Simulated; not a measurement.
**A computed series for Cs2AgBiBr6: element substitutions**

Base system: Cs₂AgBiBr₆ (space group Fm-3m, No. 225).

```yaml
crystal:
  lattice:
    - [0.00000, 5.73845, 5.73845]
    - [5.73845, 0.00000, 5.73845]
    - [5.73845, 5.73845, 0.00000]
  atoms:
    - { symbol: Cs, position: [0.25000, 0.25000, 0.25000] }
    - { symbol: Cs, position: [0.75000, 0.75000, 0.75000] }
    - { symbol: Ag, position: [0.50000, 0.50000, 0.50000] }
    - { symbol: Bi, position: [0.00000, 0.00000, 0.00000] }
    - { symbol: Br, position: [0.74865, 0.25135, 0.25135] }
    - { symbol: Br, position: [0.25135, 0.74865, 0.74865] }
    - { symbol: Br, position: [0.25135, 0.74865, 0.25135] }
    - { symbol: Br, position: [0.74865, 0.25135, 0.74865] }
    - { symbol: Br, position: [0.25135, 0.25135, 0.74865] }
    - { symbol: Br, position: [0.74865, 0.74865, 0.25135] }
```

Each row replaces one element on all its sites; cell and atoms are relaxed.

Method: PBE, PAW, 420 eV (spin-orbit coupling left out), earlier PAW set.

```json
[
 {"variant": "base", "band gap": "1.33 eV", "shortest interatomic distance": "2.854 Å", "density": "4.67 g/cm³"},
 {"variant": "Ag → Cd", "band gap": "zero", "shortest interatomic distance": "2.896 Å", "density": "?"},
 {"variant": "Bi → Pb", "band gap": "zero", "shortest interatomic distance": "?", "density": "4.74 g/cm³"},
 {"variant": "Br → F", "band gap": "?", "shortest interatomic distance": "2.282 Å", "density": "5.33 g/cm³"}
]
```

### Question
What belongs in the blanks?

### Answer

- Ag → Cd, density: 4.49 g/cm³
- Bi → Pb, shortest interatomic distance: 2.788 Å
- Br → F, band gap: 2.76 eV

With Bi present, leaving out spin-orbit coupling can change the band edges. Whether these cells are dynamically stable was not tested. As relaxed here, Cs2CdBiBr6 and Cs2AgPbBr6 are hypothetical phases, not in the database extracts checked. For Cs2AgBiF6 in this form, whether it has been made was not checked. No Hubbard U is applied, and correlation can decide whether such a compound is a metal. All final runs are without spin polarisation. An odd electron count without spin: Cs2CdBiBr6 and Cs2AgPbBr6.
